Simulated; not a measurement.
Start of a relaxation of (Ru,Re) alloy cell ReRu7 (hexagonal close-packed start), prepared with a machine-learned potential:

```
CELL_PARAMETERS angstrom
      0.00051    -4.74734    -4.33732
     -0.00051     4.74734    -4.33732
      5.48127    -0.00059     4.33732
ATOMIC_POSITIONS crystal
  Ru 0.58270 0.41939 0.25208
  Re 0.20885 0.54099 0.99984
  Ru 0.71008 0.03807 0.99815
  Ru 0.33216 0.16982 0.75198
  Ru 0.45861 0.78914 0.49774
  Ru 0.95947 0.29612 0.50559
  Ru 0.08175 0.91222 0.24397
  Re 0.83341 0.66665 0.75006
  Ru 0.54463 0.21131 0.50244
  Ru 0.16736 0.33397 0.24786
  Ru 0.66388 0.83050 0.24786
  Ru 0.28848 0.95555 0.99840
  Ru 0.41714 0.58409 0.75159
  Ru 0.91750 0.08445 0.75159
  Ru 0.04113 0.70781 0.50244
  Ru 0.79286 0.45992 0.99840
```

Calculation: PBE (plane waves to 420 eV, PAW). Scalar-relativistic, without spin–orbit coupling; the runs are not spin-polarised. Its k-point mesh 6×6×6, Fermi–Dirac width 0.05 eV.

Held fixed: nothing of the cell; free forces relaxed under 0.03 eV/Å.

Q: What does it relax into, and how much energy is released?

A: The energy falls by 0.115 eV, and the end has space group Cm, which the start had and the run cannot lower.

```
CELL_PARAMETERS angstrom
      0.00049    -4.72702    -4.30734
     -0.00049     4.72702    -4.30734
      5.46275    -0.00057     4.30734
ATOMIC_POSITIONS crystal
  Ru 0.58233 0.41801 0.25035
  Re 0.21044 0.54150 0.00194
  Ru 0.70998 0.04118 0.00116
  Ru 0.33312 0.16589 0.74902
  Ru 0.45839 0.79214 0.50053
  Ru 0.95731 0.29240 0.49970
  Ru 0.08292 0.91735 0.25027
  Re 0.83295 0.66479 0.74774
  Ru 0.54110 0.20786 0.49857
  Ru 0.16715 0.33388 0.25127
  Ru 0.66740 0.83413 0.25127
  Ru 0.29107 0.95791 0.99987
  Ru 0.41619 0.58296 0.74993
  Ru 0.91697 0.08374 0.74993
  Ru 0.04071 0.70747 0.49857
  Ru 0.79196 0.45880 0.99987
```
